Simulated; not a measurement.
The reference is Ge$_{2}$Sb$_{2}$Te$_{5}$ in the Petrov stacking, one of several proposed layer orders, with the Ge layers nearest the van der Waals gap and the Sb layers inside the block (space group P-3m1, No. 164).

```xyz
9
Lattice="4.2342 0.0000 0.0000 -2.1171 3.6669 0.0000 0.0000 0.0000 17.4364" Properties=species:S:1:pos:R:3 pbc="T T T"
Te     0.0000     0.0000     0.0000
Sb     2.1171     1.2223     1.9775
Sb     0.0000     2.4446    15.4589
Te     0.0000     2.4446     3.7037
Te     2.1171     1.2223    13.7327
Ge     0.0000     0.0000     5.9430
Ge     0.0000     0.0000    11.4934
Te     2.1171     1.2223     7.3733
Te     0.0000     2.4446    10.0631
```

Cartesian axes are those of the cell as printed.

Method: Kohn–Sham DFT with the PBE-D3(BJ) functional, run with PAW and 420 eV plane waves, spin-orbit coupling left out, earlier PAW set.

For the base:

- Pressure = 0.0 GPa
- Band gap = zero

Modification: uniaxial strain ε_yy = +5.78 %, all other strain components held at zero; the atoms relax in the strained cell.

Task: What does the calculation give for the pressure, band gap and largest internal atomic displacement after the change?

Result: The pressure (mean of the normal stresses, compression positive) goes from zero to -2.5 GPa; the band gap remains zero; the largest internal atomic displacement comes out as 0.169 Å.

Spin-orbit coupling, missing from the scalar runs, can matter with Sb and Te. Whether these cells are dynamically stable was not tested. All final runs are without spin polarisation. The program warned that a D3 coordination switch lies within reach, so dispersion energies are less smooth here. The zero or small gap of Ge2Sb2Te5 can change with the level of theory.
